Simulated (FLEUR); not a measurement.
```yaml
crystal:
  lattice:
    - [0.00000, 2.96893, 2.96893]
    - [2.96893, 0.00000, 2.96893]
    - [2.96893, 2.96893, 0.00000]
  atoms:
    - { symbol: Mg, position: [0.00000, 0.00000, 0.00000] }
    - { symbol: Se, position: [0.25000, 0.25000, 0.25000] }
```

Computed with PBEsol, all-electron FLAPW (FLEUR), scalar-relativistic valence with spin-orbit coupling in second variation (FLEUR).

The set-up and first iterations of a FLEUR log for MgSe (F-43m, 2 atoms in the cell):

```
      Welcome to FLEUR        (www.flapw.de)
      MaX-Release 8.1          (www.max-centre.eu)

 ========== k-point set info ==========
 Selected k-point list: default-1
 k-point list type: mesh
 7 x 7 x 7
 Number of k points: 88

 ------------Calculation Setup---------------------------
           1           2           4           8          11          22          44          88
 Number of basis functions:          576
 Iteration:     1   Distance:       5.44108057 me/bohr^3
 Iteration:     2   Distance:       5.01552216 me/bohr^3
 Iteration:     3   Distance:       2.50075865 me/bohr^3
 Iteration:     4   Distance:       0.96786791 me/bohr^3
 Iteration:     5   Distance:       0.95978262 me/bohr^3
```

The run is set to stop once the density distance falls below 0.00001 me/bohr^3, or after 80 iterations.

**Question.** How does the run end?

**Answer.** The run ended unconverged after 80 iterations. The density distance hovers at a few 0.00001 me/bohr^3, just above the tight threshold, until the iteration limit ends the run. The total energy is steady by then, so only the strict density criterion is missed; "Run finished successfully" doesn't mean that it was met. The log goes on:

```
   [... 71 lines left out ...]
 Iteration:    77   Distance:       0.00004046 me/bohr^3
 Iteration:    78   Distance:       0.00004859 me/bohr^3
 Iteration:    79   Distance:       0.00002674 me/bohr^3
 Iteration:    80   Distance:       0.00002701 me/bohr^3
 Run finished successfully
 Stop message:
   all done

[file out, last iteration]
             iter=     80
[...]
          total density-effective poten   -4.1985468997E+03
          total charge density-energy d   -1.0241657647E+02
 Updated energy parameters for spin:           1
[...]
 fermi energy and band-weighting factors:
   [... 8 lines left out ...]

[...]
FERMIE:
          first approx. to ef    (T=0)  :   0.097182 htr   (energy of the highest occ. eigenvalue)
          number of occ. states  (T=0)  :       2288
          first approx. to seigv (T=0)  : -59.893454 htr
          sum of weights of occ. states :  26.000000
          sum of semicore charge        :   0.000000 e
FERHIS:  Fermi-Energy by histogram:
          bandgap                     :   0.090230 htr
          charge neutrality (T=0)     :   0.000000    (zero if the highest occ. eigenvalue is "entirely" occupied)
          no eigenvalues within 8 tkb of ef reverts to the t=0 k method.
   [... lines left out ...]
 Direct bandgap for spin            1 :    9.0229736250206194E-002  Htr
 ---->    free energy=                     -2628.5795814956 htr
   [... lines left out ...]
                       FX_TOT= 0.000000 FY_TOT= 0.000000 FZ_TOT= 0.000000
 TOTAL FORCE FOR ATOM TYPE=  2  X=  2.805   Y=  2.805   Z=  2.805
                       FX_TOT= 0.000000 FY_TOT= 0.000000 FZ_TOT= 0.000000
No new postions, force convergence required= 0.00001; max force distance= 0.00000
---->    distance of charge densities for spin  1                 it=   80:     0.000027 me/bohr**3
GENERALIZED ANDERSON MIXING: alpha=   0.05000 History-length=7
     ******* it= 80  is completed********
```

The starting cell comes from a database of computed structures (which also holds hypothetical and non-ambient phases and stackings), without a prior relaxation at this level. Values depend on the basis (sphere radii, cutoffs, local orbitals), which need not be converged.

The run was DFT, PBEsol, all-electron FLAPW (FLEUR), scalar-relativistic valence with spin-orbit coupling in second variation. Main settings of its input:

| setting | value |
|---|---|
| Kmax | 4.5 1/bohr |
| GmaxXC | 13.5 1/bohr |
| xcFunctional | PBEs |
| jspins | 1 |
| l_soc | T |
| mode | hist |
| fermiSmearingEnergy | 0.00073499 Htr |
| mesh (inpgen div1-3) | 7 7 7 |
| inpgen gamma flag | false |
| Gmax | 13.5 1/bohr |
| numbands | 0 |
| maxIterBroyd | 25 |
